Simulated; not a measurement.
Starting geometry of a relaxation of a model of amorphous In9Ga9Zn9O37, as a machine-learned potential (CHGNet) left it. It is a model cell: composition and starting density were chosen by hand, and all elements were melted together. Formal charges leave 2 holes over.

```
CELL_PARAMETERS angstrom
      9.31515     0.00000     0.00000
      0.00000     9.31515     0.00000
      0.00000     0.00000     9.31515
ATOMIC_POSITIONS crystal
  In 0.61018 0.01440 0.61354
  In 0.61451 0.65346 0.50895
  In 0.58938 0.12017 0.01312
  In 0.88297 0.42191 0.00864
  In 0.94286 0.02300 0.03746
  In 0.90346 0.17674 0.74155
  In 0.14439 0.87796 0.79380
  In 0.93093 0.82357 0.50494
  In 0.73668 0.70138 0.14603
  Ga 0.06360 0.50104 0.68000
  Ga 0.69299 0.40457 0.63058
  Ga 0.34338 0.44549 0.44192
  Ga 0.46074 0.83885 0.91647
  Ga 0.25413 0.12870 0.55338
  Ga 0.26626 0.25115 0.87393
  Ga 0.95909 0.49496 0.36739
  Ga 0.98721 0.14985 0.39018
  Ga 0.29681 0.81628 0.47880
  Zn 0.09463 0.70160 0.16035
  Zn 0.72769 0.99397 0.28814
  Zn 0.81717 0.73246 0.80066
  Zn 0.22595 0.00931 0.17254
  Zn 0.19196 0.32526 0.18587
  Zn 0.67391 0.33055 0.30253
  Zn 0.44292 0.79779 0.20610
  Zn 0.48636 0.46720 0.07791
  Zn 0.38633 0.55200 0.74990
  O  0.04983 0.49069 0.16114
  O  0.59459 0.54575 0.73143
  O  0.35037 0.44559 0.24303
  O  0.80892 0.02564 0.48396
  O  0.68995 0.21734 0.67609
  O  0.51570 0.68226 0.03883
  O  0.57131 0.43143 0.45313
  O  0.72754 0.80510 0.63220
  O  0.35750 0.29804 0.57327
  O  0.92370 0.69558 0.31176
  O  0.38010 0.64010 0.52168
  O  0.25204 0.79887 0.28386
  O  0.81519 0.20643 0.97191
  O  0.14155 0.19210 0.03003
  O  0.12594 0.49088 0.48514
  O  0.91155 0.40503 0.77546
  O  0.88839 0.31042 0.32181
  O  0.86999 0.64949 0.97420
  O  0.19584 0.15508 0.33412
  O  0.41224 0.98217 0.51160
  O  0.05100 0.19543 0.57392
  O  0.73630 0.92408 0.08431
  O  0.69404 0.47026 0.14048
  O  0.01470 0.69738 0.69882
  O  0.41098 0.96532 0.06975
  O  0.61644 0.78868 0.32624
  O  0.57654 0.97677 0.83189
  O  0.25157 0.08827 0.76232
  O  0.93246 0.96623 0.81163
  O  0.11590 0.86630 0.02981
  O  0.13809 0.91016 0.55199
  O  0.33362 0.75737 0.79458
  O  0.44660 0.29776 0.95516
  O  0.60067 0.15211 0.23772
  O  0.82259 0.52787 0.52414
  O  0.21610 0.44078 0.80605
  O  0.95712 0.00071 0.26060
```

These are PBE, scalar-relativistic without spin-orbit coupling (plane waves to 420 eV, PAW) values and carry that method's errors. Sampling: the zone centre alone; Fermi-Dirac width 0.02 eV; no spin polarisation. The cell is held.

Neighbours within In-In 3.12 Å, In-Ga 2.90 Å, In-Zn 2.90 Å, In-O 2.64 Å, Ga-Ga 2.68 Å, Ga-Zn 2.68 Å, Ga-O 2.36 Å, Zn-Zn 2.68 Å, Zn-O 2.56 Å, O-O 1.58 Å count as bonded. Two cations that share two anions don't count as bonded, nor two that share one unless they lie closer than In-In 3.04 Å, In-Ga 2.82 Å, In-Zn 2.82 Å, Ga-Ga 2.61 Å, Ga-Zn 2.61 Å, Zn-Zn 2.61 Å.

Q: What does the relaxation do?

A: The energy falls by 30 meV/atom in 31 steps, and the largest force component goes from 0.54 to 0.011 eV/Å. The run converged. Stress components of up to 3.6 GPa stay. Mean coordination at one set of cut-offs (metal atoms count anions alone where O, N, F or Cl are present): In 5.56 to 5.56, Ga 4.56 to 4.33, Zn 4.22 to 4.33, O 3.49 to 3.51. A later run seeded with moments lost them.

Q: How do the atoms move (Å, apart from the cell's own change and a common shift)?

A: 
```json
[
 {"atom": "Zn26", "dx": "0.70", "dy": "0.10", "dz": "-1.08"},
 {"atom": "Zn25", "dx": "-0.34", "dy": "-1.20", "dz": "0.01"},
 {"atom": "O36", "dx": "-0.27", "dy": "-0.52", "dz": "-1.05"},
 {"atom": "Zn20", "dx": "-1.06", "dy": "-0.22", "dz": "0.21"},
 {"atom": "O64", "dx": "0.64", "dy": "0.34", "dz": "-0.03"},
 {"atom": "O41", "dx": "-0.11", "dy": "0.63", "dz": "-0.15"},
 {"atom": "O47", "dx": "0.52", "dy": "-0.26", "dz": "-0.21"},
 {"atom": "Ga17", "dx": "-0.60", "dy": "-0.01", "dz": "-0.04"},
 {"atom": "O53", "dx": "-0.28", "dy": "-0.43", "dz": "-0.11"},
 {"atom": "Ga14", "dx": "-0.50", "dy": "-0.04", "dz": "0.12"},
 {"atom": "O63", "dx": "0.27", "dy": "0.01", "dz": "-0.43"},
 {"atom": "O46", "dx": "0.31", "dy": "0.33", "dz": "0.04"},
 {"atom": "O49", "dx": "-0.08", "dy": "0.00", "dz": "0.37"},
 {"atom": "In4", "dx": "0.29", "dy": "-0.11", "dz": "0.20"},
 {"atom": "O31", "dx": "-0.14", "dy": "-0.19", "dz": "-0.28"},
 {"atom": "Zn24", "dx": "-0.30", "dy": "0.17", "dz": "-0.10"},
 {"atom": "O48", "dx": "-0.35", "dy": "-0.03", "dz": "-0.11"},
 {"atom": "Zn27", "dx": "0.03", "dy": "0.35", "dz": "-0.01"},
 {"atom": "Zn23", "dx": "0.25", "dy": "0.19", "dz": "-0.07"},
 {"atom": "In1", "dx": "0.17", "dy": "-0.13", "dz": "0.21"},
 {"atom": "In5", "dx": "-0.17", "dy": "-0.16", "dz": "0.18"},
 {"atom": "O43", "dx": "0.22", "dy": "0.01", "dz": "0.19"},
 {"atom": "O59", "dx": "0.09", "dy": "0.27", "dz": "0.00"},
 {"atom": "O30", "dx": "0.14", "dy": "0.22", "dz": "0.09"},
 {"atom": "O54", "dx": "0.19", "dy": "-0.04", "dz": "0.20"},
 {"atom": "O52", "dx": "-0.12", "dy": "0.24", "dz": "-0.02"},
 {"atom": "O34", "dx": "-0.16", "dy": "-0.08", "dz": "0.20"},
 {"atom": "O44", "dx": "-0.24", "dy": "0.10", "dz": "-0.08"},
 {"atom": "Ga13", "dx": "-0.01", "dy": "0.15", "dz": "0.21"},
 {"atom": "In6", "dx": "0.07", "dy": "0.07", "dz": "0.24"},
 {"atom": "O29", "dx": "0.02", "dy": "-0.13", "dz": "0.21"},
 {"atom": "O28", "dx": "0.08", "dy": "0.06", "dz": "0.22"},
 {"atom": "O55", "dx": "-0.13", "dy": "0.20", "dz": "0.00"},
 {"atom": "Ga18", "dx": "0.21", "dy": "0.07", "dz": "-0.06"},
 {"atom": "O61", "dx": "-0.19", "dy": "0.10", "dz": "0.05"},
 {"atom": "O58", "dx": "0.18", "dy": "0.11", "dz": "-0.03"},
 {"atom": "Zn22", "dx": "0.03", "dy": "-0.16", "dz": "0.14"},
 {"atom": "Ga15", "dx": "0.05", "dy": "0.21", "dz": "0.00"},
 {"atom": "Zn21", "dx": "0.20", "dy": "0.00", "dz": "0.07"},
 {"atom": "O45", "dx": "0.15", "dy": "0.04", "dz": "0.12"},
 {"atom": "O50", "dx": "0.06", "dy": "-0.03", "dz": "-0.19"},
 {"atom": "Zn19", "dx": "-0.19", "dy": "0.05", "dz": "0.00"},
 {"atom": "O62", "dx": "0.00", "dy": "-0.13", "dz": "0.13"},
 {"atom": "O60", "dx": "0.10", "dy": "0.02", "dz": "-0.13"},
 {"atom": "O35", "dx": "0.12", "dy": "-0.10", "dz": "0.05"},
 {"atom": "O51", "dx": "0.13", "dy": "0.07", "dz": "-0.05"},
 {"atom": "O40", "dx": "0.04", "dy": "-0.06", "dz": "0.13"},
 {"atom": "O32", "dx": "0.12", "dy": "-0.09", "dz": "0.04"},
 {"atom": "In3", "dx": "-0.01", "dy": "0.08", "dz": "0.11"},
 {"atom": "O33", "dx": "-0.03", "dy": "-0.01", "dz": "-0.13"},
 {"atom": "O38", "dx": "0.03", "dy": "0.01", "dz": "0.12"},
 {"atom": "O37", "dx": "-0.06", "dy": "0.00", "dz": "0.11"},
 {"atom": "Ga12", "dx": "-0.07", "dy": "0.09", "dz": "0.06"},
 {"atom": "Ga11", "dx": "-0.07", "dy": "-0.10", "dz": "0.02"},
 {"atom": "In7", "dx": "0.01", "dy": "0.06", "dz": "0.11"},
 {"atom": "In2", "dx": "0.08", "dy": "-0.05", "dz": "0.03"},
 {"atom": "In8", "dx": "0.08", "dy": "0.05", "dz": "0.00"},
 {"atom": "Ga16", "dx": "-0.02", "dy": "-0.03", "dz": "0.06"},
 {"atom": "O42", "dx": "0.01", "dy": "-0.06", "dz": "0.03"},
 {"atom": "O39", "dx": "0.03", "dy": "-0.06", "dz": "0.01"},
 {"atom": "In9", "dx": "-0.05", "dy": "-0.02", "dz": "-0.01"},
 {"atom": "O57", "dx": "-0.04", "dy": "0.02", "dz": "0.04"},
 {"atom": "O56", "dx": "0.00", "dy": "0.00", "dz": "0.05"},
 {"atom": "Ga10", "dx": "0.02", "dy": "0.04", "dz": "0.00"}
]
```
